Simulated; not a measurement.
```yaml
crystal:
  lattice:
    - [7.52646, 0.00000, 0.00000]
    - [-3.76323, 6.51810, 0.00000]
    - [0.00000, 0.00000, 27.83800]
  atoms:
    - { symbol: B, position: [0.11078, 0.22181, 0.32638] }
    - { symbol: B, position: [0.11071, 0.55548, 0.32785] }
    - { symbol: B, position: [0.11103, 0.88922, 0.32638] }
    - { symbol: B, position: [0.44437, 0.22217, 0.32655] }
    - { symbol: B, position: [0.44452, 0.55523, 0.32785] }
    - { symbol: B, position: [0.44477, 0.88929, 0.32785] }
    - { symbol: B, position: [0.77783, 0.22220, 0.32655] }
    - { symbol: B, position: [0.77780, 0.55563, 0.32655] }
    - { symbol: B, position: [0.77819, 0.88897, 0.32638] }
    - { symbol: N, position: [0.22215, 0.11121, 0.32503] }
    - { symbol: N, position: [0.22193, 0.44429, 0.32734] }
    - { symbol: N, position: [0.22236, 0.77807, 0.32734] }
    - { symbol: N, position: [0.55563, 0.11112, 0.32583] }
    - { symbol: N, position: [0.55549, 0.44437, 0.32583] }
    - { symbol: N, position: [0.55571, 0.77764, 0.32734] }
    - { symbol: N, position: [0.88879, 0.11094, 0.32503] }
    - { symbol: N, position: [0.88888, 0.44451, 0.32583] }
    - { symbol: N, position: [0.88906, 0.77785, 0.32503] }
    - { symbol: Pd, position: [0.00000, 0.00000, 0.43022] }
    - { symbol: Pd, position: [0.14260, 0.42846, 0.42897] }
    - { symbol: Pd, position: [0.28586, 0.85740, 0.42897] }
    - { symbol: Pd, position: [0.42908, 0.28529, 0.42972] }
    - { symbol: Pd, position: [0.57154, 0.71414, 0.42897] }
    - { symbol: Pd, position: [0.71471, 0.14378, 0.42972] }
    - { symbol: Pd, position: [0.85622, 0.57092, 0.42972] }
    - { symbol: Pd, position: [0.19058, 0.23874, 0.50866] }
    - { symbol: Pd, position: [0.33333, 0.66667, 0.50837] }
    - { symbol: Pd, position: [0.47483, 0.09443, 0.50850] }
    - { symbol: Pd, position: [0.61960, 0.52517, 0.50850] }
    - { symbol: Pd, position: [0.76126, 0.95184, 0.50866] }
    - { symbol: Pd, position: [0.90557, 0.38040, 0.50850] }
    - { symbol: Pd, position: [0.04816, 0.80942, 0.50866] }
    - { symbol: Pd, position: [0.23810, 0.04762, 0.58596] }
    - { symbol: Pd, position: [0.38095, 0.47619, 0.58583] }
    - { symbol: Pd, position: [0.52381, 0.90476, 0.58583] }
    - { symbol: Pd, position: [0.66667, 0.33333, 0.58567] }
    - { symbol: Pd, position: [0.80952, 0.76190, 0.58596] }
    - { symbol: Pd, position: [0.95238, 0.19048, 0.58596] }
    - { symbol: Pd, position: [0.09524, 0.61905, 0.58583] }
    - { symbol: Pd, position: [0.00000, 0.00000, 0.66497] }
    - { symbol: Pd, position: [0.14286, 0.42857, 0.66495] }
    - { symbol: Pd, position: [0.28571, 0.85714, 0.66495] }
    - { symbol: Pd, position: [0.42857, 0.28571, 0.66490] }
    - { symbol: Pd, position: [0.57143, 0.71429, 0.66495] }
    - { symbol: Pd, position: [0.71429, 0.14286, 0.66490] }
    - { symbol: Pd, position: [0.85714, 0.57143, 0.66490] }
```

Method: PBE+D3(BJ) (plane waves to 420 eV, PAW). No spin–orbit coupling. Its k-point mesh 5×5×1, Fermi–Dirac width 0.05 eV. A dipole correction is on.

### Question
Name the layers and their stacking, and give its binding and band alignment.

### Answer
Pd-slab (√7×√7) on hBN (3×3), twisted by 19.1° (the planes next to the gap being B/N below and Pd above; layers strained to one cell); the local minimum reached from a spacing of 2.1 Å, and another start can end elsewhere.
- step of the vacuum level across the stack (top less bottom) = +0.98 eV
- in-plane strain of Pd-slab against the same thin slab relaxed alone = +5.2 %
- interaction energy of the frozen layers = -38.7 meV/Å²
- end of the far start of the same cell = spacing 2.80 Å, energy 0.0 meV/Å² against this one
- interaction energy without the D3 term at this geometry = +4.1 meV/Å²
- work functions of the lower and upper faces = 4.19 and 5.17 eV
- electron and hole barriers of hBN, by shifting the isolated sheet's edges rigidly with the potential inside it = 2.89 and 1.78 eV
- work function of the free Pd-slab face = 5.17 eV
- electron barrier by the Schottky–Mott rule, from the layers frozen as in the stack = 4.12 eV
